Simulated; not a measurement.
PBE against r2SCAN: GaCuSe2, pressure 45 GPa

Consider GaCuSe₂ in the chalcopyrite structure (space group I-42d, No. 122; a = 5.672 Å, c = 11.263 Å).

(Cell as relaxed with PBE.)

Levels (PAW): PBE (420 eV, spin-orbit coupling left out); r2SCAN (500 eV, no spin-orbit coupling).

Each level relaxes its own structure.

| base | PBE | r2SCAN |
|---|---|---|
| volume per atom | 22.64 Å³ | 21.82 Å³ |
| lattice parameter a | 10.718 bohr | 10.598 bohr |
| band gap | zero | 0.57 eV |

Modification: a hydrostatic pressure of 45 GPa.

| quantity | PBE | r2SCAN |
|---|---|---|
| lattice parameter a | 12.349 bohr | 9.585 bohr |
| band gap | zero | 1.46 eV |
| c/a ratio | 0.785 | 1.961 |

PBE's lattice parameter a lies 2.764 bohr above r2SCAN's (28.8 %); they disagree on the band gap; PBE's c/a ratio lies 1.176 below r2SCAN's. These are differences between two phases, not between two descriptions of one: under PBE the cell collapsed to a denser form with six Se around each Cu and Ga, while under r2SCAN it stayed in the four-coordinate chalcopyrite form. PBE's relaxation started from the four-coordinate form and left it, but r2SCAN was not run on the six-coordinate form, so the rows don't show that the levels disagree on which form is stable at 45 GPa. Neither level is exact; r2SCAN is the comparison here, not a measurement.

The mesh was chosen for an insulator and is coarse for the gapless case. At 45 GPa PBE's axis ratio lies over 15 % from its base's, so its cell is far from its starting form; r2SCAN's stays close. Load acts through the strain it causes; cell and atoms are relaxed under it. Stability against distortions was not tested. Competing high-pressure phases were not computed. The final runs are not spin-polarised. The zero or small gap of GaCuSe2 can change with the level of theory.
